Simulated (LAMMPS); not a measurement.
Simulation of a periodic row of edge dislocations in V (bcc), 138 Å apart on the (-110) plane, under a shear stress of 100 MPa at 300 K (15120 atoms).

Model: classical MD, pair style eam/fs, file VFe_mm.eam.fs; code LAMMPS.

```
Quantity                                        Result
------------------------  ----------------------------
dislocation speed                         400 ± 11 m/s
drag coefficient τ b / v                   6.5e-5 Pa s
cost                      very roughly 18 core-minutes
```

Potential: file VFe_mm.eam.fs of the LAMMPS distribution.

The ± values are statistical; the model's systematic error is not in them.

```tsv
t (ps)	shift of top against bottom (Å)
2.000	0.039
4.000	0.067
6.000	0.150
8.000	0.292
10.00	0.313
12.00	0.507
14.00	0.610
16.00	0.765
18.00	0.885
20.00	1.12
22.00	1.25
24.00	1.37
26.00	1.42
28.00	1.55
30.00	1.67
32.00	1.75
34.00	1.96
36.00	2.13
38.00	2.25
40.00	2.46
42.00	2.55
44.00	2.79
46.00	2.98
48.00	3.09
50.00	3.26
52.00	3.40
54.00	3.62
56.00	3.71
58.00	3.76
60.00	3.97
62.00	4.08
64.00	4.17
66.00	4.42
68.00	4.46
70.00	4.64
72.00	4.67
74.00	4.80
76.00	4.99
78.00	5.10
80.00	5.36
82.00	5.47
84.00	5.72
86.00	5.95
88.00	6.16
90.00	6.31
92.00	6.46
94.00	6.64
96.00	6.81
98.00	7.10
100.0	7.22
```
